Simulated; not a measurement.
**Ca2ZnN2 (I4/mmm, No. 139)**

Calculation: PBEsol (plane waves, PAW).

Numerical settings: plane-wave cutoff 500 eV, 16×16×16 k mesh, gaussian smearing 0.02 eV, scalar-relativistic PAW data made under PBE.

Cell (relaxed at this level):

```cif
data_Ca2N2Zn
_chemical_formula_sum 'Ca2 Zn1 N2'
_space_group_name_H-M_alt 'P 1'
_space_group_IT_number 1
_cell_length_a 6.70323
_cell_length_b 6.70323
_cell_length_c 6.70323
_cell_angle_alpha 149.335
_cell_angle_beta 149.335
_cell_angle_gamma 43.919
loop_
_space_group_symop_operation_xyz
  'x, y, z'
loop_
_atom_site_label
_atom_site_type_symbol
_atom_site_fract_x
_atom_site_fract_y
_atom_site_fract_z
_atom_site_occupancy
Ca1 Ca 0.66303 0.66303 0.00000 1
Ca2 Ca 0.33697 0.33697 0.00000 1
Zn1 Zn 0.00000 0.00000 0.00000 1
N1 N 0.85381 0.85381 0.00000 1
N2 N 0.14619 0.14619 0.00000 1
```

```
Item                            Value
--------  ---------------------------
band gap  0.67 eV (on the SCF k mesh)
```

Measured, for comparison: band gap 1.6 eV (temperature not stated, no zero-point or thermal correction; as tabulated in Kumar and Gautam (2023), arXiv:2209.12458). Computed (rounded) less measured: band gap -0.93 eV.

Computed values are for the static lattice.
